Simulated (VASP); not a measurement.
**LaB6: energy against strain**

LaB6 (cab6, Pm-3m, 10.070 Å³/atom and stress up to 0.06 GPa in the relaxed cell, cube axes along x, y and z) under an equal strain ε along x and y, with z held. PBEsol in VASP (plane waves, PAW), 600 eV, 12×12×12 Γ-centred mesh, Methfessel-Paxton smearing 0.10 eV; ions are relaxed within the symmetry of each strained cell, and the unstrained cell has residual forces of 0.024 eV/Å.

Here s stands for strain and y for E less E0.

| strain (%) | E less E0 (meV/atom) |
|---|---|
| -1.50 | 7.64 |
| -1.00 | 3.37 |
| 0.00 | 0.00 |
| 0.50 | 0.77 |
| 1.00 | 3.10 |
| 1.50 | 6.94 |
| 3.00 | ? |

### Question
Fit y against s with a parabola, and predict the withheld value at s = 3.00.

### Answer
Least squares gives y = 0.021 - 0.1999·s + 3.2289·s². Residuals (row less fit): 0.054, -0.080, -0.021, 0.042, 0.050, -0.046; standard error 0.073 (degrees of freedom: 3). Twice the quadratic coefficient over the volume, 2 × 3.2289 meV × 10⁴ × 0.1602 / 10.070 Å³, is the elastic constants 2(C11 + C12) = about 1000 GPa. At the withheld row, y = 0.021 - 0.1999 × 3.0 + 3.2289 × 3.0² = 28.481 meV/atom. The calculation gives 26.93 meV/atom, 1.551 meV/atom below the prediction (5.8 % of the range of y in the table). The row lies outside the fitted rows, so this is an extrapolation. From the scatter of the fitted rows alone, a prediction at this place has a standard error of 0.299 meV/atom, so the miss is 5.2 times that.

A polynomial of degree 3 through the 11 other runs of the series gives 26.89 there, so most of the miss is curvature that the fit leaves out. In a metal these values are sensitive to mesh and smearing; energies are taken to zero smearing, stresses follow the free energy. For LaB6: the electron count is odd and the run is not spin-polarised, which forces a metal. Rows are the converged runs of the series near zero and its far end, less any whose ions stayed unrelaxed beside relaxed ones; series whose fitted rows scatter by over a few per cent of the range, as at a crossing or softening among them, aren't shown in this form. Most that stay on the fit to the last digits aren't either.
